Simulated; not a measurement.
Defect migration in LaBr3 (P6_3/m): Br vacancy, charge state +1. These are PBE, PAW (plane waves to 420 eV) values and carry that method's errors.

64-site cell at the relaxed PBE lattice, the Γ point alone, smearing 0.01 eV, spin-restricted, no finite-size correction. Static, classical nuclei. Spin-orbit coupling is left out. The charge state is imposed; whether it is stable for some Fermi level was not computed. Forms of the defect that were not tried may lie lower.

Barriers: single points on a 2×2×2 k-point mesh shifted by half a step along c at the bands' geometries.

The step: a nearby Br atom hops onto the vacant site. Atoms about the jump, Cartesian Å from the middle of the jump, before and after:

| atom | x0 | y0 | z0 | x1 | y1 | z1 |
|---|---|---|---|---|---|---|
| Br1 | 1.34 | -0.24 | 1.06 | -1.34 | 0.24 | -1.06 |
| La2 | 0.75 | -2.37 | -1.11 | 0.41 | -2.42 | -1.20 |
| Br3 | -1.58 | -2.18 | 0.91 | -1.56 | -2.48 | 1.15 |
| Br4 | -1.56 | 0.33 | 3.39 | -1.34 | 0.24 | 3.35 |
| La5 | -3.78 | 0.10 | 1.24 | -3.56 | 0.09 | 1.15 |
| Br6 | 1.34 | -0.24 | -3.27 | 1.31 | -0.38 | -3.36 |
| Br7 | 3.33 | 1.88 | -1.11 | 3.26 | 1.84 | -1.02 |
| Br8 | -2.34 | 2.94 | 1.10 | -2.29 | 3.04 | 1.15 |
| La9 | 0.45 | -2.14 | 3.39 | 0.41 | -2.42 | 3.49 |

Problem. Where do these atoms stand at the saddle point, and how high is it?

Solution. 
| atom | x | y | z |
|---|---|---|---|
| Br1 | 0.17 | 0.11 | 0.26 |
| La2 | 0.56 | -2.40 | -1.11 |
| Br3 | -1.75 | -2.62 | 1.17 |
| Br4 | -1.46 | 0.28 | 3.46 |
| La5 | -3.49 | 0.02 | 1.22 |
| Br6 | 1.30 | -0.31 | -3.35 |
| Br7 | 3.30 | 1.88 | -1.07 |
| Br8 | -2.26 | 3.00 | 1.14 |
| La9 | 0.34 | -2.30 | 3.44 |
It lies 0.47 eV above the start and 0.47 eV above the end. The saddle point's order was not checked.
